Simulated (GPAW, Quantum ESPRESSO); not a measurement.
A Quantum ESPRESSO input for a self-consistent single point of CdSiP2 (I-42d, 8 atoms in the cell) (DFT, PBE, plane waves, GBRV 1.5 ultrasoft (PBE) pseudopotentials):

```fortran
&control
 calculation = 'scf'
 prefix = 'cdsip2'
 outdir = './tmp/'
 pseudo_dir = './'
 tprnfor = .true.
 tstress = .true.
/
&system
 ibrav = 0
 nat = 8
 ntyp = 3
 ecutwfc = 40
 ecutrho = 200
 occupations = 'smearing'
 smearing = 'gauss'
 degauss = 0.0099958
/
&electrons
 conv_thr = 1.0e-11
/
ATOMIC_SPECIES
Cd   112.4140  cd_pbe_v1.uspp.F.UPF
Si    28.0850  si_pbe_v1.uspp.F.UPF
P     30.9738  p_pbe_v1.5.uspp.F.UPF
ATOMIC_POSITIONS angstrom
Cd    0.00000000    2.69744500    2.65791900
Cd    0.00000000    0.00000000    0.00000000
Si    2.69744500    0.00000000    2.65791900
Si    0.00000000    0.00000000    5.31583800
P     1.34872250    1.38864469   -1.32895950
P     1.34872250    1.30880031    3.98687850
P     4.00624531    1.34872250    1.32895950
P    -1.30880031    1.34872250    6.64479750
K_POINTS automatic
5 5 5  0 0 0
CELL_PARAMETERS angstrom
  -2.69744500     2.69744500     5.31583800
   2.69744500    -2.69744500     5.31583800
   2.69744500     2.69744500    -5.31583800
```

Problem. Write the same calculation as an input for GPAW.

Solution. This is the input that was run; spellings and numerical settings could be chosen otherwise.

```python
from ase import Atoms
from ase.units import GPa
from gpaw import GPAW, PW

atoms = Atoms(['Cd', 'Cd', 'Si', 'Si', 'P', 'P', 'P', 'P'],
              cell=[[-2.697445, 2.697445, 5.315838],
                    [2.697445, -2.697445, 5.315838],
                    [2.697445, 2.697445, -5.315838]],
              scaled_positions=[[0.750000, 0.250000, 0.500000],
                                [0.000000, 0.000000, 0.000000],
                                [0.250000, 0.750000, 0.500000],
                                [0.500000, 0.500000, 0.000000],
                                [0.132400, 0.125000, 0.507400],
                                [0.617600, 0.625000, 0.492600],
                                [0.375000, 0.867600, 0.992600],
                                [0.875000, 0.382400, 0.007400]],
              pbc=True)

calc = GPAW(mode=PW(550),
            xc='PBE',
            kpts=(5, 5, 5),
            occupations={'name': 'methfessel-paxton', 'width': 0.136, 'order': 0},
            nbands=-12,
            symmetry={'symmorphic': False, 'tolerance': 0.0005},
            maxiter=150,
            txt='-')

atoms.calc = calc

energy = atoms.get_potential_energy()
print('Energy (eV):', round(energy, 6))
forces = atoms.get_forces()
print('Forces (eV/Ang):')
print(forces.round(5))
stress = atoms.get_stress()
print('Stress (GPa, Voigt):', (stress / GPa).round(4))
```

Basis, cutoffs, solver keys and any potentials are the target program's own. This input uses DFT PBE, plane waves, GPAW PAW datasets PBE (gpaw-data 1.0.1).

The starting cell was generated: these elements placed on a structure prototype, without a prior relaxation; it need not be a known phase or ordering of this composition. Its lattice was rescaled by a random factor within 2.5 % of one. For this run, on top of that: lattice scaled by 0.98.
